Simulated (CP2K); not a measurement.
**A short convergence ladder for zincblende GaN (R3m with one atom displaced, 2 atoms in the cell)**

```
GaN
1.0
    3.18014     0.00000     0.00000
    1.59007     2.75408     0.00000
    1.59007     0.91803     2.59658
Ga N
1 1
Direct
  0.00642   0.00642   0.00642
  0.25000   0.25000   0.25000
```

Base method: PBE, GPW, DZVP-MOLOPT-SR-GTH basis, GTH-PBE potentials (GTH_POTENTIALS) in CP2K.

Base settings: CUTOFF = 600 Ry; REL_CUTOFF = 60 Ry; SMEAR/METHOD = FERMI_DIRAC; ELECTRONIC_TEMPERATURE = 232.09 K; KPOINTS/SCHEME = MONKHORST-PACK 4 4 4; GAMMA_CENTERED = T; XC_FUNCTIONAL = PBE; Ga/BASIS_SET = DZVP-MOLOPT-SR-GTH; Ga/POTENTIAL = GTH-PBE-q13; N/BASIS_SET = DZVP-MOLOPT-SR-GTH.

**The width of Fermi-Dirac smearing**

The mesh stays at the base's, so the ladder's end is converged at best in this setting alone.

Only quantities that move along the ladder and can be compared are tabulated; the gap is left out on so coarse a mesh.

```tsv
ELECTRONIC_TEMPERATURE	free energy less the last step's (meV/atom)	pressure (GPa)	largest difference of a force vector from the last step's (eV/Å)
11604.5 K	-124.10	13.81	0.033
5802.26 K	-9.61	9.69	0.005
2320.9 K	-0.17	8.95	0.000
1160.45 K	0.00	8.91	0.000
```

Widest ELECTRONIC_TEMPERATURE that holds the forces within 0.005 eV/Å of the last step, with all finer ones: 2320.9 K; the step before is off by just over 0.005 eV/Å.

Widest ELECTRONIC_TEMPERATURE that holds the free energy within 5 meV/atom of the last step, with all finer ones: 2320.9 K; the step before is off by 9.6 meV/atom.

Widest ELECTRONIC_TEMPERATURE that holds the pressure within 0.1 GPa of the last step, with all finer ones: 2320.9 K; the step before is off by 0.79 GPa.

On the base run: the starting cell has typed, rounded lattice constants, without a prior relaxation at this level. Its lattice was rescaled by up to half a per cent. One atom was moved a little off its site on purpose. Values carry the incompleteness of an atom-centred basis. In the base run, with a pressure of about 9 GPa the cell is away from its equilibrium volume at this level.
